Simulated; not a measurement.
Start from NaCl in the rock salt structure (space group Fm-3m, No. 225; a = 5.6015 Å). Axes: x, y, z lie along the cube axes.

Computed with PBEsol (plane waves to 420 eV, PAW, scalar-relativistic without spin-orbit coupling).

The change: the cell is compressed by 3.00 % along z with no lateral relaxation, atoms relaxed at fixed cell.

Question: Predict the stress tensor and what it implies for the stiffness.

Answer: Stress of the strained cell less that of the base (GPa, compression positive):
```
   0.37    0.00    0.00
   0.00    0.37    0.00
   0.00    0.00    2.02
```

Then −Δσ_ii/ε with ε = -0.0300 gives secant stiffness values (nonlinear terms included at this strain): C33 ≈ 67 GPa, C13 ≈ 12 GPa and C23 ≈ 12 GPa.

Stability against distortions was not tested.

The program is an electronic-structure code.
